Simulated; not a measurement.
System: GaSe (P-6m2, No. 187). Method: HSE06 (PAW).

Run with plane-wave cutoff 460 eV, 9×9×2 k mesh (along the axes of the cell as run), Fermi–Dirac smearing 0.01 eV, scalar-relativistic PAW data made under PBE.

Cell (relaxed with PBEsol):

```cif
data_Ga4Se4
_chemical_formula_sum 'Ga4 Se4'
_space_group_name_H-M_alt 'P-6m2'
_space_group_IT_number 187
_space_group_name_Hall 'P -6 2'
_cell_length_a 3.74687
_cell_length_b 3.74687
_cell_length_c 16.34031
_cell_angle_alpha 90.000
_cell_angle_beta 90.000
_cell_angle_gamma 120.000
loop_
_atom_site_label
_atom_site_type_symbol
_atom_site_symmetry_multiplicity
_atom_site_Wyckoff_symbol
_atom_site_fract_x
_atom_site_fract_y
_atom_site_fract_z
_atom_site_occupancy
Ga1 Ga 2 g 0.00000 0.00000 0.07443 1
Ga2 Ga 2 i 0.66667 0.33333 0.42557 1
Se1 Se 2 i 0.66667 0.33333 0.14615 1
Se2 Se 2 h 0.33333 0.66667 0.35384 1
```

Question: Predict the band gap.

Answer: 
- band gap: 2.03 eV (on the SCF k mesh)

Note: the cell comes from a level without a dispersion term, which matters for the spacing of layers, chains or molecules; cell and atoms aren't relaxed at this level (largest force component 0.19 eV/Å, pressure 1.0 GPa); the cell has widely spaced layers and the level no dispersion term, so their spacing and the moduli can rest on weak binding.

Spin–orbit coupling is not included.

Cost on a shared machine: very roughly 29 core-minutes.
